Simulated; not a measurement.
Step 1 of the relaxation of Mn on the Cd site in zinc-blende CdTe, charge 0: positions (Å) and forces (eV/Å). These are PBE, PAW (plane waves to 420 eV) values and carry that method's errors. 2×2×2 shifted k-points, spin-polarised from a moment of 5 μB. The relaxation began from host sites, with small random moves. Other starts of this defect can end lower.

```
64
Lattice="13.2400 0.0000 0.0000 0.0000 0.0000 -13.2400 0.0000 13.2400 0.0000" Properties=species:S:1:pos:R:3:forces:R:3 pbc="T T T"
Mn     0.0191    -0.0566    -0.0057   -0.0289    0.1748   -0.1184
Cd    -0.0021     3.3086    -3.3186    0.0192    0.0373    0.0070
Cd     3.3088     3.3181     0.0038    0.0455   -0.0036   -0.0032
Cd     3.3096     0.0067    -3.3040    0.0223    0.0079   -0.0081
Te     1.6544     4.9566    -1.6518   -0.0049    0.0395   -0.0367
Te     1.6522     1.6581    -4.9571    0.0022   -0.0520   -0.0416
Te     4.9638     1.6551    -1.6461    0.0477    0.0288   -0.0401
Te     4.9561     4.9641    -4.9659    0.0472    0.0299    0.0274
Cd     0.0073     6.6159    -0.0034   -0.0267    0.0190   -0.0020
Cd    -0.0015     9.9271    -3.3184    0.0275    0.0192    0.0260
Cd     3.3031     9.9254     0.0035    0.1369   -0.0890    0.0624
Cd     3.3068     6.6216    -3.3017   -0.0053   -0.0147   -0.0058
Te     1.7026    11.5505    -1.6430   -0.5181    0.3907    0.1135
Te     1.6601     8.2753    -4.9724   -0.0228   -0.0244    0.0373
Te     4.9666     8.2680    -1.6496   -0.0017    0.0316   -0.0101
Te     4.9576    11.5874    -4.9695    0.0504    0.0020    0.0564
Cd    -0.0061    -0.0066    -6.6204    0.0199    0.0676   -0.0215
Cd     0.0034     3.3174    -9.9339    0.0662   -0.1105   -0.0540
Cd     3.3131     3.3107    -6.6116   -0.0222   -0.0223   -0.0219
Cd     3.3135    -0.0053    -9.9364   -0.0376    0.0389    0.0005
Te     1.6578     4.9565    -8.2743    0.0069    0.0469   -0.0038
Te     1.6601     1.6254   -11.6369   -0.3628   -0.2073   -0.0856
Te     4.9563     1.6571    -8.2763    0.0358   -0.0267    0.0052
Te     4.9696     4.9684   -11.5781   -0.0236    0.0168   -0.0465
Cd    -0.0037     6.6166    -6.6126    0.0252   -0.0032   -0.0481
Cd     0.0047     9.9285    -9.9375    0.0091   -0.0130    0.0987
Cd     3.3097     9.9318    -6.6112    0.0193   -0.0114   -0.0643
Cd     3.3128     6.6282    -9.9276   -0.0241   -0.0303    0.0023
Te     1.6587    11.5892    -8.2679   -0.0071   -0.0294   -0.0319
Te     1.6564     8.2836   -11.5871   -0.0103   -0.0745    0.0200
Te     4.9730     8.2717    -8.2775   -0.0645    0.0382    0.0424
Te     4.9572    11.5837   -11.5893    0.0641   -0.0494    0.0360
Cd     6.6185    -0.0056     0.0069   -0.0002    0.0185   -0.0174
Cd     6.6257     3.3113    -3.3168   -0.0567    0.0088    0.0524
Cd     9.9251     3.3049     0.0056    0.0271    0.0538    0.0000
Cd     9.9239    -0.0030    -3.3158   -0.0002    0.0030    0.0312
Te     8.2835     4.9633    -1.6575   -0.0673    0.0146    0.0431
Te     8.2745     1.6612    -4.9585   -0.0186   -0.0467   -0.0510
Te    11.5560     1.6940    -1.6901    0.4037   -0.5116    0.4196
Te    11.5933     4.9684    -4.9639   -0.0667    0.0072   -0.0049
Cd     6.6257     6.6269     0.0013    0.0102   -0.0460   -0.0116
Cd     6.6198     9.9350    -3.3025   -0.0246   -0.0319   -0.0411
Cd     9.9342     9.9310     0.0079    0.0501    0.0634    0.0687
Cd     9.9244     6.6172    -3.3036    0.0387   -0.0011   -0.0252
Te     8.2725    11.5776    -1.6504    0.0384    0.0423    0.0067
Te     8.2747     8.2661    -4.9639   -0.0129    0.0550    0.0246
Te    11.5794     8.2821    -1.6553    0.0470   -0.0201    0.0193
Te    11.5816    11.5878    -4.9728    0.0101   -0.0181    0.0609
Cd     6.6221     0.0023    -6.6115   -0.0201    0.0239   -0.0342
Cd     6.6142     3.3070    -9.9362    0.0308   -0.0142    0.0303
Cd     9.9260     3.3056    -6.6132    0.0189    0.0453   -0.0260
Cd     9.9372    -0.0052    -9.9285   -0.0701    0.0567    0.0444
Te     8.2783     4.9617    -8.2827   -0.0253    0.0178    0.0379
Te     8.2814     1.6547   -11.5913   -0.0355   -0.0403    0.0545
Te    11.5794     1.6607    -8.2791    0.0477   -0.0113    0.0294
Te    11.5931     4.9643   -11.5811   -0.0389    0.0171   -0.0511
Cd     6.6164     6.6275    -6.6165    0.0266   -0.0753   -0.0265
Cd     6.6179     9.9284    -9.9214   -0.0265    0.0289   -0.0481
Cd     9.9265     9.9316    -6.6119   -0.0073   -0.0361   -0.0478
Cd     9.9353     6.6262    -9.9338   -0.0146   -0.0426    0.0084
Te     8.2668    11.5813    -8.2760    0.0511    0.0352    0.0176
Te     8.2728     8.2787   -11.5771    0.0330    0.0171   -0.0230
Te    11.5824     8.2664    -8.2748    0.0329    0.0803    0.0058
Te    11.6221    11.6251   -11.5602    0.1341    0.0787   -0.4384
```

The cell's energy here lies 0.19 eV above the relaxed end, reached after 4 steps.
